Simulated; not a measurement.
This concerns the energy change from cell B to cell A (O put in, in a slab cell with eight atoms a plane). Reaction: cell B + H2O2 (gas) → cell A + H2O (gas). The sign is products less reactants.

Cell A: a slab of Si (diamond, Fd-3m) cut along (110), 65 atoms, rectangular cell of 10.94 × 7.74 Å (84.6 Å²), symmetry P1 within 0.02 Å, 12.4 Å thick under 16 Å of vacuum, in-plane vectors held at the crystal's; planes from bottom to top: H8 | Si6Ge2 | Si7Ge | Si4Ge4 | Si6Ge2 | Si7Ge | Si6Ge2 | H8O, its two faces unlike (dipole correction applied); added, foreign or displaced atoms, above the top plane and below the bottom plane and within the planes: GeH bound through Ge to 3 Si at 2.39–2.41 Å; Ge6 bound through its Ge atoms to several Si; Ge3H2 bound through its Ge atoms to several Si; GeH bound through Ge to 3 Si at 2.38–2.40 Å; Ge bound to 4 Si at 2.40–2.42 Å; 12 times H bound to 1 Si at 1.50 Å and others; spin state with PBE: run without spin, k-point mesh 2×3×1.
```yaml
crystal:
  lattice:
    - [10.93998, 0.00000, 0.00000]
    - [0.00000, 7.73573, 0.00000]
    - [0.00000, 0.00000, 28.10728]
  atoms:
    - { symbol: Si, position: [0.99662, 0.62884, 0.39591] }
    - { symbol: Ge, position: [0.37471, 0.12318, 0.32582] }
    - { symbol: Si, position: [0.24796, 0.87171, 0.32566] }
    - { symbol: Si, position: [0.12255, 0.87507, 0.39372] }
    - { symbol: Ge, position: [0.99574, 0.12827, 0.53469] }
    - { symbol: Ge, position: [0.38241, 0.62463, 0.46508] }
    - { symbol: Ge, position: [0.25033, 0.37211, 0.46660] }
    - { symbol: Si, position: [0.12364, 0.37861, 0.53651] }
    - { symbol: Si, position: [0.98378, 0.66051, 0.67815] }
    - { symbol: Ge, position: [0.37487, 0.12853, 0.60435] }
    - { symbol: Si, position: [0.25331, 0.87173, 0.60457] }
    - { symbol: Si, position: [0.12702, 0.87835, 0.67132] }
    - { symbol: Si, position: [0.99736, 0.12143, 0.39461] }
    - { symbol: Si, position: [0.37408, 0.62695, 0.32620] }
    - { symbol: Si, position: [0.25225, 0.37838, 0.32508] }
    - { symbol: Ge, position: [0.12321, 0.37514, 0.39439] }
    - { symbol: Si, position: [0.99709, 0.62216, 0.53535] }
    - { symbol: Si, position: [0.38140, 0.12552, 0.46515] }
    - { symbol: Ge, position: [0.25105, 0.87811, 0.46332] }
    - { symbol: Ge, position: [0.12552, 0.87180, 0.53551] }
    - { symbol: Si, position: [0.99897, 0.11711, 0.67080] }
    - { symbol: Si, position: [0.37676, 0.62400, 0.60478] }
    - { symbol: Si, position: [0.24560, 0.38185, 0.60565] }
    - { symbol: Si, position: [0.13906, 0.33893, 0.67846] }
    - { symbol: Si, position: [0.50251, 0.62546, 0.39374] }
    - { symbol: Ge, position: [0.87219, 0.12390, 0.32440] }
    - { symbol: Si, position: [0.74721, 0.87171, 0.32644] }
    - { symbol: Si, position: [0.62633, 0.87488, 0.39581] }
    - { symbol: Si, position: [0.50323, 0.12490, 0.53453] }
    - { symbol: Si, position: [0.87651, 0.62849, 0.46564] }
    - { symbol: Ge, position: [0.74877, 0.37636, 0.46450] }
    - { symbol: Si, position: [0.62574, 0.37514, 0.53595] }
    - { symbol: Si, position: [0.49849, 0.62158, 0.67392] }
    - { symbol: Si, position: [0.87005, 0.12488, 0.60453] }
    - { symbol: Si, position: [0.75121, 0.87221, 0.60413] }
    - { symbol: Ge, position: [0.62629, 0.87022, 0.67457] }
    - { symbol: Si, position: [0.50226, 0.12499, 0.39566] }
    - { symbol: Si, position: [0.87215, 0.62625, 0.32734] }
    - { symbol: Si, position: [0.74936, 0.37847, 0.32553] }
    - { symbol: Si, position: [0.62441, 0.37547, 0.39366] }
    - { symbol: Si, position: [0.50339, 0.62543, 0.53642] }
    - { symbol: Si, position: [0.87394, 0.12179, 0.46348] }
    - { symbol: Si, position: [0.74916, 0.87395, 0.46536] }
    - { symbol: Si, position: [0.62736, 0.87489, 0.53531] }
    - { symbol: Ge, position: [0.50252, 0.12927, 0.67629] }
    - { symbol: Si, position: [0.87635, 0.62199, 0.60512] }
    - { symbol: Si, position: [0.74830, 0.37562, 0.60527] }
    - { symbol: Si, position: [0.62678, 0.38071, 0.67452] }
    - { symbol: H, position: [0.45913, 0.12017, 0.28142] }
    - { symbol: H, position: [0.17025, 0.87077, 0.28154] }
    - { symbol: H, position: [0.88862, 0.71166, 0.71368] }
    - { symbol: H, position: [0.20145, 0.88365, 0.71629] }
    - { symbol: H, position: [0.45364, 0.62987, 0.28255] }
    - { symbol: H, position: [0.17278, 0.37941, 0.28144] }
    - { symbol: H, position: [0.92412, 0.11298, 0.71568] }
    - { symbol: H, position: [0.23419, 0.29013, 0.71434] }
    - { symbol: H, position: [0.95639, 0.12228, 0.27998] }
    - { symbol: H, position: [0.66373, 0.86705, 0.28396] }
    - { symbol: H, position: [0.41678, 0.62083, 0.71693] }
    - { symbol: H, position: [0.70874, 0.86712, 0.71936] }
    - { symbol: H, position: [0.95501, 0.62781, 0.28461] }
    - { symbol: H, position: [0.66930, 0.38322, 0.28206] }
    - { symbol: H, position: [0.42018, 0.12726, 0.72113] }
    - { symbol: H, position: [0.70972, 0.38676, 0.71715] }
    - { symbol: O, position: [0.05867, 0.49755, 0.70283] }
```

Cell B: a slab of Si (diamond, Fd-3m) cut along (110), 64 atoms, rectangular cell of 10.94 × 7.74 Å (84.6 Å²), symmetry P1 within 0.02 Å, 12.4 Å thick under 16 Å of vacuum, in-plane vectors held at the crystal's; planes from bottom to top: H8 | Si6Ge2 | Si7Ge | Si4Ge4 | Si6Ge2 | Si7Ge | Si6Ge2 | H8; added, foreign or displaced atoms, above the top plane and below the bottom plane and within the planes: GeH bound through Ge to 3 Si at 2.39–2.41 Å; Ge6 bound through its Ge atoms to several Si; Ge3H2 bound through its Ge atoms to several Si; GeH bound through Ge to 3 Si at 2.38–2.40 Å; Ge bound to 4 Si at 2.40–2.42 Å; 12 times H bound to 1 Si at 1.50 Å; spin state with PBE: run without spin, k-point mesh 2×3×1.
```yaml
crystal:
  lattice:
    - [10.93998, 0.00000, 0.00000]
    - [0.00000, 7.73573, 0.00000]
    - [0.00000, 0.00000, 28.10728]
  atoms:
    - { symbol: Si, position: [0.99666, 0.62855, 0.39554] }
    - { symbol: Ge, position: [0.37473, 0.12288, 0.32580] }
    - { symbol: Si, position: [0.24779, 0.87167, 0.32604] }
    - { symbol: Si, position: [0.12250, 0.87498, 0.39416] }
    - { symbol: Ge, position: [0.99575, 0.12836, 0.53530] }
    - { symbol: Ge, position: [0.38275, 0.62477, 0.46528] }
    - { symbol: Ge, position: [0.25065, 0.37206, 0.46604] }
    - { symbol: Si, position: [0.12402, 0.37847, 0.53576] }
    - { symbol: Si, position: [0.99941, 0.62460, 0.67239] }
    - { symbol: Ge, position: [0.37481, 0.12569, 0.60468] }
    - { symbol: Si, position: [0.25059, 0.87099, 0.60635] }
    - { symbol: Si, position: [0.12236, 0.87374, 0.67364] }
    - { symbol: Si, position: [0.99725, 0.12135, 0.39499] }
    - { symbol: Si, position: [0.37407, 0.62701, 0.32639] }
    - { symbol: Si, position: [0.25245, 0.37818, 0.32478] }
    - { symbol: Ge, position: [0.12326, 0.37491, 0.39398] }
    - { symbol: Si, position: [0.99714, 0.62227, 0.53461] }
    - { symbol: Si, position: [0.38133, 0.12520, 0.46517] }
    - { symbol: Ge, position: [0.25097, 0.87792, 0.46386] }
    - { symbol: Ge, position: [0.12562, 0.87189, 0.53622] }
    - { symbol: Si, position: [0.00153, 0.12541, 0.67316] }
    - { symbol: Si, position: [0.37578, 0.62418, 0.60497] }
    - { symbol: Si, position: [0.24762, 0.37897, 0.60438] }
    - { symbol: Si, position: [0.12297, 0.37629, 0.67277] }
    - { symbol: Si, position: [0.50267, 0.62554, 0.39389] }
    - { symbol: Ge, position: [0.87234, 0.12379, 0.32469] }
    - { symbol: Si, position: [0.74722, 0.87178, 0.32641] }
    - { symbol: Si, position: [0.62644, 0.87499, 0.39580] }
    - { symbol: Si, position: [0.50269, 0.12392, 0.53466] }
    - { symbol: Si, position: [0.87633, 0.62809, 0.46513] }
    - { symbol: Ge, position: [0.74828, 0.37603, 0.46479] }
    - { symbol: Si, position: [0.62503, 0.37462, 0.53631] }
    - { symbol: Si, position: [0.49850, 0.62121, 0.67391] }
    - { symbol: Si, position: [0.87227, 0.12596, 0.60601] }
    - { symbol: Si, position: [0.75170, 0.87444, 0.60429] }
    - { symbol: Ge, position: [0.62710, 0.86937, 0.67478] }
    - { symbol: Si, position: [0.50217, 0.12478, 0.39567] }
    - { symbol: Si, position: [0.87201, 0.62620, 0.32705] }
    - { symbol: Si, position: [0.74932, 0.37822, 0.32570] }
    - { symbol: Si, position: [0.62433, 0.37524, 0.39384] }
    - { symbol: Si, position: [0.50346, 0.62612, 0.53681] }
    - { symbol: Si, position: [0.87389, 0.12171, 0.46396] }
    - { symbol: Si, position: [0.74930, 0.87379, 0.46532] }
    - { symbol: Si, position: [0.62797, 0.87539, 0.53538] }
    - { symbol: Ge, position: [0.50276, 0.12911, 0.67659] }
    - { symbol: Si, position: [0.87474, 0.62388, 0.60378] }
    - { symbol: Si, position: [0.74882, 0.37551, 0.60528] }
    - { symbol: Si, position: [0.62700, 0.38077, 0.67451] }
    - { symbol: H, position: [0.45928, 0.11876, 0.28145] }
    - { symbol: H, position: [0.16959, 0.87044, 0.28205] }
    - { symbol: H, position: [0.91750, 0.62360, 0.71537] }
    - { symbol: H, position: [0.19984, 0.87260, 0.71786] }
    - { symbol: H, position: [0.45375, 0.63095, 0.28276] }
    - { symbol: H, position: [0.17363, 0.37953, 0.28097] }
    - { symbol: H, position: [0.92322, 0.12627, 0.71716] }
    - { symbol: H, position: [0.20321, 0.37744, 0.71623] }
    - { symbol: H, position: [0.95695, 0.12256, 0.28038] }
    - { symbol: H, position: [0.66372, 0.86790, 0.28393] }
    - { symbol: H, position: [0.41783, 0.62076, 0.71722] }
    - { symbol: H, position: [0.71213, 0.86316, 0.71897] }
    - { symbol: H, position: [0.95422, 0.62735, 0.28414] }
    - { symbol: H, position: [0.66911, 0.38202, 0.28226] }
    - { symbol: H, position: [0.41858, 0.12900, 0.72104] }
    - { symbol: H, position: [0.70912, 0.38686, 0.71737] }
```

Reference: an isolated H2O molecule (singlet) in a box of 11 × 13 × 13 Å.

Reference: an isolated H2O2 molecule (singlet) in a box of 13 × 11 × 13 Å.

Computed with an electronic-structure code (plane waves, PAW), the program's default PAW set, cutoff 420 eV, 500 eV for r2SCAN. The structures are at rest with PBE, within the held lattices; other levels are single points on them. HSE06 runs on coarser k-point meshes, mended by the PBE difference between the two meshes. Neutral cells; Fermi-Dirac smearing of at most 0.05 eV in the solids, energies taken to zero width. The lattices are those relaxed with PBE, so at other levels the solids can be strained, which adds to the spread. Larger cells are relaxed from a start prepared with the learned potential CHGNet, on a coarser mesh till forces fall under 0.03 eV/Å, which some starts already meet. A dispersion term (D3(BJ), or D4 for r2SCAN) was computed beside these levels and is taken off wherever the name lacks it. Nuclei at rest; no vibrational terms. The structures are the rest points that the relaxations reached, not proven lowest. Values are for these cell sizes.

Q: What value does PBE give?

A: -4.16 eV, for cell B + H2O2 (gas) → cell A + H2O (gas).

Q: How does the value move with the functional?

A: 
| Level | value (eV) | less PBE |
|---|---|---|
| r2SCAN | -4.55 | -0.39 |
| HSE06 | -4.39 | -0.23 |

The levels shown span 0.39 eV, from r2SCAN (-4.55) to PBE (-4.16).

The program is a quantum-chemistry and plane-wave code.
